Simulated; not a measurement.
**How far PBE and r2SCAN part for LiH, biaxial strain +1.80 %, plane normal [001], relaxed out of plane**

The parent structure is LiH in the rock salt structure (space group Fm-3m, No. 225; a = 4.0075 Å). Axes: x, y, z lie along the cube axes.

(Cell as relaxed with PBE.)

Levels (PAW, earlier PAW set): PBE (420 eV, scalar-relativistic without spin-orbit coupling); r2SCAN (500 eV, without spin-orbit coupling).

Each level relaxes its own structure.

| base | PBE | r2SCAN |
|---|---|---|
| volume per atom | 8.04 Å³ | 8.02 Å³ |
| lattice parameter a | 4.007 Å | 4.004 Å |
| band gap | 2.98 eV | 3.63 eV |

It is then changed as follows: biaxial strain +1.80 %, plane normal [001], relaxed out of plane (Cartesian); in-plane vectors clamped, the third vector and the atoms free.

```tsv
quantity	PBE	r2SCAN
ratio −ε⊥/ε∥	0.32	0.30
pressure (mean of the normal stresses, compression positive)	-1.00 GPa	-1.01 GPa
band gap	2.79 eV	3.42 eV
```

PBE's band gap lies 0.639 eV below r2SCAN's. Neither level is exact; r2SCAN is the comparison here, not a measurement.

Stability against distortions was not tested.
